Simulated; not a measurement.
Junctions of Si and ZnS (110), zinc blende type, 7/7 superlattices on the lattice of Si with an added in-plane strain; offsets are ZnS less Si, HSE06 edges on the PBE line-up. Strains without a usable line-up are left out.

Values marked by level come from PBE (plane waves to 420 eV, PAW); HSE06 (plane waves to 420 eV, PAW). Geometries and values that name no level are of the first. Scalar-relativistic, without spin–orbit coupling; PBE gaps are too small against experiment. HSE06 ran on meshes of its own (5×4×5); its edges and gaps are taken over the mesh and over extra points off it, mostly where PBE has its edges.

```tsv
lattice	added strain (%)	conduction offset (eV)
Si	-2	0.63
Si	-1	withheld
Si	0	0.31
Si	1	0.25
Si	2	0.18
Si	3	0.11
```

Problem. Fit y = a + b x to the rows shown by least squares, with x the second column and y the third, and predict the withheld row.

Solution. The fit gives a = 0.377 and b = -0.102, with a root-mean-square miss of 0.043 on the rows shown. At x = -1 it predicts 0.48; the run gives 0.46, a miss of +0.02.
